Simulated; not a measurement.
**The (110) surface of NbP in its 1x1 cell (cut with top plane Nb + P, bottom plane Nb + P), outermost plane spacing 1.18 Å in the ideal cut**

Method: PBE (plane waves to 420 eV, PAW).

Model: 20-atom slab, Nb10P10, 10.6 Å thick at the start, 9x7x1 mesh, Fermi-Dirac 0.1 eV, dipole correction, all atoms relaxed; held to the start's symmetry, so lower structures may exist; no spin, no spin-orbit, no U.

```yaml
surface energy (mean of both faces): 2.20 J/m²
surface_energy_before_relaxation: 2.38 J/m²
work_function_of_the_top_face: 3.90 eV
energy_released_by_relaxation: 0.60 eV
cost: about 17 core-minutes (a rough figure)
```
